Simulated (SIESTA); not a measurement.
Checking a run of SIESTA on a (001) slab of Mg(TiS3)2 (cut from a parent of space group no. 6; 9 atoms in the cell). The aim is a self-consistent single point with DFT, GGA PBE, numerical atomic orbitals TZP, PseudoDojo PBE standard norm-conserving potentials (rewritten from UPF to PSML).

Input:

```
# files in the folder: Mg.psml Ti.psml S.psml (PseudoDojo PBE standard)
SystemName  MgTi2S6
SystemLabel MgTi2S6

NumberOfAtoms                9
NumberOfSpecies              3
%block ChemicalSpeciesLabel
  1 12 Mg
  2 22 Ti
  3 16 S
%endblock ChemicalSpeciesLabel
LatticeConstant              3.442300 Ang
%block LatticeVectors
     1.000000000    0.000000000    0.000000000
     0.000000000    1.462763269    0.000000000
     0.000000000    0.000000000    5.141620428
%endblock LatticeVectors
AtomicCoordinatesFormat      Fractional
%block AtomicCoordinatesAndAtomicSpecies
     0.000000000    0.240036000    0.638708000  1
     0.000000000    0.732815000    0.282502000  2
     0.500000000    0.249357000    0.440002000  2
     0.000000000    0.998353000    0.515888000  3
     0.500000000    0.973007000    0.717340000  3
     0.500000000    0.739153000    0.380264000  3
     0.000000000    0.240276000    0.338477000  3
     0.500000000    0.491017000    0.717498000  3
     0.000000000    0.498312000    0.516656000  3
%endblock AtomicCoordinatesAndAtomicSpecies

XC.functional                GGA
XC.authors                   PBE
PAO.BasisSize                TZP
PAO.EnergyShift              0.01 Ry
MeshCutoff                   300 Ry
%block kgrid.MonkhorstPack
    7   0   0  0.0
    0   5   0  0.0
    0   0   1  0.0
%endblock kgrid.MonkhorstPack
OccupationFunction           FD
ElectronicTemperature        100.0 meV
NetCharge                    -1.0

MaxSCFIterations             150
SCF.Mixer.Method             Broyden
SCF.Mixer.Weight             0.2
SCF.Mixer.History            8
SCF.DM.Tolerance             1.0E-04
Diag.ParallelOverK           true
WriteForces                  true
Charge.Mulliken              end
```

The program printed (abridged):

```
reinit: Reading from file input.fdf

reinit: System Name: MgTi2S6
reinit: System Label: MgTi2S6

coor:   Atomic-coordinates input format  =     Fractional

siesta: Atomic coordinates (Bohr) and species
siesta:      0.00000   2.28401  21.36240  1        1
   [... lines left out ...]
diag: Orthogonalization factor                      =  0.100E-05
diag: Memory factor                                 =  1.0000

superc: Internal auxiliary supercell:     5 x     5 x     1  =      25
superc: Number of atoms, orbitals, and projectors:    225   4050   3800

                        Single-point calculation

superc: Internal auxiliary supercell:     5 x     5 x     1  =      25
superc: Number of atoms, orbitals, and projectors:    225   4050   3800

outcell: Unit cell vectors (Ang):
        3.442300    0.000000    0.000000
        0.000000    5.035270    0.000000
        0.000000    0.000000   17.699000

outcell: Cell vector modules (Ang)   :    3.442300    5.035270   17.699000
outcell: Cell angles (23,13,12) (deg):     90.0000     90.0000     90.0000
outcell: Cell volume (Ang**3)        :    306.7752
new_DM -- step:     1
Initializing Density Matrix...

Attempting to read DM from file... Failed...
DM filled with atomic data:
Note: For starting DM, Qtot, Tr[D*S] =         71.00000000         70.00000000

InitMesh: MESH = 36 x 54 x 192 = 373248
InitMesh: Mesh cutoff (required, used) =   300.000   302.280 Ry

stepf: Fermi-Dirac step function
        iscf     Eharris(eV)        E_KS(eV)     FreeEng(eV)     dDmax    Ef(eV) dHmax(eV)
   scf:    1    -6372.585294    -6565.126639    -6565.209419  1.604611 -0.502965 57.500803
   scf:    2     4935.491815    -3017.673666    -3017.927525  4.516103-24.516956375.516440
   scf:    3    -6882.315259    -6627.586635    -6627.841345  4.470314 -2.667495 20.636866
   scf:    4    -6445.535750    -6588.725536    -6589.048384  0.803971 -3.078961 47.627406
   scf:    5    -6645.235753    -6645.700595    -6645.978753  0.695022 -2.466940  6.905549
   [... 11 lines left out ...]
   scf:   17    -6646.646468    -6646.646479    -6646.972999  0.000211 -2.811284  0.006004
   scf:   18    -6646.646463    -6646.646471    -6646.973000  0.000116 -2.811829  0.003884
   scf:   19    -6646.646463    -6646.646467    -6646.973000  0.000116 -2.812362  0.001684
   scf:   20    -6646.646495    -6646.646481    -6646.973000  0.000035 -2.812407  0.000999
SCF Convergence by DM+H criterion
max |DM_out - DM_in|         :     0.0000352102
max |H_out - H_in|      (eV) :     0.0009993703
SCF cycle converged after 20 iterations

Using DM_out to compute the final energy and forces

siesta: E_KS(eV) =            -6646.6465

siesta: E_KS - E_eggbox =     -6646.6465

siesta: Atomic forces (eV/Ang):
     1   -0.000000   -0.045836    0.986940
     2   -0.000000   -0.054017    1.961614
     3    0.000000   -0.005592    0.122178
     4    0.000000   -0.058975   -0.339291
     5   -0.000000   -0.565575   -0.128424
     6   -0.000000    0.087412   -0.652050
     7   -0.000000    0.021655   -1.503398
     8   -0.000000    0.651277   -0.066334
     9   -0.000000   -0.010524   -0.321584
   Tot   -0.000000    0.019827    0.059651
   [... lines left out ...]
siesta: FreeEng =     -6646.973000
siesta: Cell volume =        306.775173 Ang**3
siesta:         -21.02287334        -17.58550931  kBar
   [... lines left out ...]
     3    -0.174092   12.174092  Ti
     4    -0.082375    6.082375  S
     5    -0.266281    6.266281  S
     6    -0.071969    6.071969  S
     7    -0.097727    6.097727  S
     8    -0.276723    6.276723  S
     9    -0.074901    6.074901  S
 Total    -1.000000

siesta: Electric dipole (a.u.)  =   -0.000000    0.000000   -0.386899
siesta: Electric dipole (Debye) =   -0.000000    0.000000   -0.983400
```

**Question.** Can these results be used? Check the input.

**Answer.** The run is not sound. The fault is an unintended net charge. A charged periodic cell changes the electron count and is neutralised by a uniform background, so energy, forces and pressure belong to another system. To fix it, remove the charge. The run converged in 20 iterations without an error; against the sound input the largest force goes from 2.685 to 1.962 eV/Å. The full log also holds: “madelung: WARNING: Charged system, but not an atom or molecule.” and “madelung: WARNING: Energy correction terms can not be applied.”.

The sound input it was made from differs as follows (other fixes are possible):
```diff
-NetCharge                    -1.0
```

With that input, the run converged in 17 iterations: free energy E − TS -6643.5603 eV; Fermi level (on the code's own zero) -4.02 eV; pressure averaged over the cell with its vacuum -2.47 GPa; largest force (vector length) 2.685 eV/Å (DFT, GGA PBE, numerical atomic orbitals TZP, PseudoDojo PBE standard norm-conserving potentials (rewritten from UPF to PSML)).

On the sound input: the starting cell comes from a database of computed structures (which also holds hypothetical and non-ambient phases and stackings), without a prior relaxation at this level. The slab is cut from that crystal, and its faces are unrelaxed. The two faces differ, so the neutral slab has a dipole along z (4.19 Debye). No dipole correction is set, so an artificial field across the periodic cell affects the forces and the Fermi level; add the correction before using them. Spin polarisation is off, so a magnetic state, if there is one, cannot be reached. Values carry the incompleteness of an atom-centred basis. Forces in this geometry exceed 1 eV/Å.
